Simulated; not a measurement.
The starting structures come from a database of crystals and need not be the phases stable at ambient conditions.

 Where the default PAW files enter, the runs use the earlier of the program's two default sets.

# Evanescent states of TlBiTe$_{2}$ (R-3m, not sure to be the ambient phase, 4 atoms a cell, 34.3 Å³ an atom) along the normal of (101)

All values below come from PBEsol (plane waves, PAW).

The gap is the functional's own. No spin-orbit coupling. Mid-gap values are interpolated on the energy grid.

Energies count from the valence-band top; κ is the least over a 8×4 mesh across the current.

```json
[
 {"E (eV)": "0.03", "κ (1/Å)": "0.024", "where": "Γ"},
 {"E (eV)": "0.07", "κ (1/Å)": "0.038", "where": "Γ"},
 {"E (eV)": "0.12", "κ (1/Å)": "0.043", "where": "Γ"},
 {"E (eV)": "0.17", "κ (1/Å)": "0.042", "where": "Γ"},
 {"E (eV)": "0.23", "κ (1/Å)": "0.032", "where": "Γ"}
]
```

Problem. How thick must the barrier be to attenuate the transmission by 10^4 when the electrodes' Fermi level lies at 0.03 eV, and what attenuation does that film give at 0.12 eV?

Solution. d = 4 ln 10 / (2 × 0.024) = 191.9 Å. At 0.12 eV it gives 4 × 0.043/0.024 = 7.2 decades.
